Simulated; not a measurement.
# K2S under a change: uniaxial strain ε_zz = −0.50 %

The reference is K2S in the anti-fluorite structure (space group Fm-3m, No. 225; a = 7.3360 Å). Axes: x, y, z lie along the cube axes.

The change: uniaxial strain ε_zz = −0.50 %, all other strain components held at zero; the atoms relax in the strained cell.

All numbers come from an electronic-structure code, PBEsol, PAW, cutoff 420 eV, no spin-orbit coupling. Settings: 8×8×8 k-points, 0.05 eV Fermi–Dirac smearing.

* **Volume per atom**: 32.74 Å³ (base 32.90 Å³)
* **Space group**: I4/mmm (No. 139) (base Fm-3m (No. 225))
* **Shortest interatomic distance**: 3.171 Å (base 3.177 Å)
* **Energy relative to the base (free energy F)**: +0.1 meV/atom
* **Pressure (mean of the normal stresses, compression positive)**: 1.1 kbar (base 0.1 kbar)
* **Band gap**: 2.36 eV (base 2.35 eV)
* **Gap character**: indirect, X → Γ
* **Smallest direct gap**: 2.59 eV (base 2.58 eV)
* **Electron mass**: 0.35 mₑ (at Γ) (base 0.35 mₑ (at Γ))
* **Valley order (the lowest conduction-band minima on the path, energy above the VBM, named in the base's zone)**: Γ 2.36 eV; X along [100] 3.42 eV; X along [001] 3.43 eV (base Γ 2.35 eV; X along ⟨100⟩ 3.42 eV)
* **Stress (xx, yy, zz, yz, xz, xy; compression positive)**: (0.07, 0.07, 0.19, 0.00, 0.00, 0.00) GPa

Final structure:

```xyz
3
Lattice="0.0000 3.6680 3.6496 3.6680 0.0000 3.6496 3.6680 3.6680 0.0000" Properties=species:S:1:pos:R:3 pbc="T T T"
K      1.8340     1.8340     1.8248
K      5.5020     5.5020     5.4745
S      0.0000     0.0000     0.0000
```

Cost of the whole job for the changed cell (relaxation, final SCF and bands): about 29 core-seconds (a rough figure).

Masses are band curvatures over ±0.01 Å⁻¹ around the edge. No phonon test of stability was made. k-point labels follow each cell's own Brillouin zone.
